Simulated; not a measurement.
Rutile OsO2 was calculated with r²SCAN+SOC (PAW).

Numerical settings: plane-wave cutoff 560 eV, 12×12×18 k mesh (along the axes of the cell as run), Fermi–Dirac smearing 0.05 eV, PAW data made under PBE.

Shape and atoms are relaxed at each volume.

Pressure at four volumes; x = ln(V/10.673 Å³). One pressure is withheld.

```
V (Å³/atom)        x  P (GPa)
-----------  -------  -------
10.246       -0.0408    13.18
10.673        0.0000     0.00
10.887        0.0199    -5.57
11.100        0.0392        ?
```

**Question.** Pass a parabola P(x) through the three rows shown, estimate the bulk modulus and its pressure derivative near zero pressure, and predict the withheld pressure.

**Answer.** Slopes between the rows: (0.00 − (13.18))/(0.0000 − (-0.0408)) = -323.04 and (-5.57 − (0.00))/(0.0199 − (0.0000)) = -279.90 GPa. Their difference over the span 0.0607 is c = 43.14/0.0607 = 710.7 GPa, so P(x) = 13.18 + (-323.04)(x − (-0.0408)) + 710.7 (x − (-0.0408))(x − (0.0000)). At the middle row B = −dP/dx = −[-323.04 + 710.7 × 0.0408] = 294.0 GPa, and B′ = dB/dP = 2c/B = 4.8. At x = 0.0392 the parabola gives -10.43 GPa; the run gives -10.55 GPa. The Birch–Murnaghan fit to the energies at all volumes has B0 = 294 GPa and B′ = 4.6.

Note: the run has no spin polarisation, so it can have missed a magnetic state; the bulk modulus comes from volumes at which shape and atoms were relaxed; functionals without U or exact exchange can leave correlated insulators metallic, so the missing gap need not be real.

The program is an electronic-structure code.
